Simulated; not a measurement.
**V_Hf in metastable polar orthorhombic HfO2**

These are PBE, PAW (plane waves to 420 eV) values and carry that method's errors. Cell: 96 sites, 2×2×2 repeats of a cell of 12 atoms; final energies on a 2×2×2 shifted mesh. Site at the start: the Hf site. Energies of charged states are corrected for periodic images (point charge plus alignment at distant sites). Dielectric constants: PBE linear response of the host. Host gap at this level: 4.36 eV. These values are not converged in cell size to better than tenths of an eV. Levels are measured in PBE's own, too narrow, gap. Spin–orbit coupling is left out, which matters for these heavy elements. Each state is the lowest found from its start.

Formation energies E_f are given with the Fermi level at the valence-band maximum. Chemical conditions: Hf-rich (Δμ(Hf) = 0.00 eV; only phases computed here count, gases as isolated molecules at 0 K); O-rich (Δμ(Hf) = -10.30 eV; only phases computed here count, gases as isolated molecules at 0 K). Reference phases: Hf: hcp Hf.

Charges with a result: 0, −1, −2, −3, −4. Others weren't obtained, and one of them could lie lower, also by skipping a charge.

```csv
charge,moment (μB),point group,largest move off a lattice site (Å),image correction with alignment (eV),"E_f, Hf-rich (eV)","E_f, O-rich (eV)",above the lowest spin state (eV)
0,4.0,C1,0.71,0.00,15.86,5.55,0.00
0†,not spin-polarised,–,0.64,0.00,16.41,6.11,0.55
−1†,3.0,–,0.68,0.61,–,–,0.00
−1†,3.0,–,0.68,0.61,–,–,0.00
−2†,2.0,–,0.67,1.34,–,–,0.00
−2†,not spin-polarised,–,0.48,1.36,–,–,0.34
−3,1.0,C1,0.41,2.18,16.76,6.46,0.00
−3,1.0,C1,0.41,2.19,16.76,6.46,0.00
−4†,not spin-polarised,–,0.38,3.12,–,–,0.00
```

† Not settled in this cell, so no level is given: charge −1: a large or scattered potential alignment; charge −2: a large or scattered potential alignment; charge −4: an image correction of 3.1 eV.

Point groups are those of the whole cell at tolerances of 0.03 and 0.1 Å ("near" where only the looser one holds); none is given for unsettled states.

Starting moments that weren't kept: charge 0 began with 2 μB and ended with 4.0; charge −1 began with 1 μB and ended with 3.0; charge −3 began with 3 μB and ended with 1.0.

Flagged in the runs: a host whose relaxation on this sampling wasn't shown to rest, a strain field that reaches the edge of the cell.

All states together cost about 21 core-hours (a rough figure).
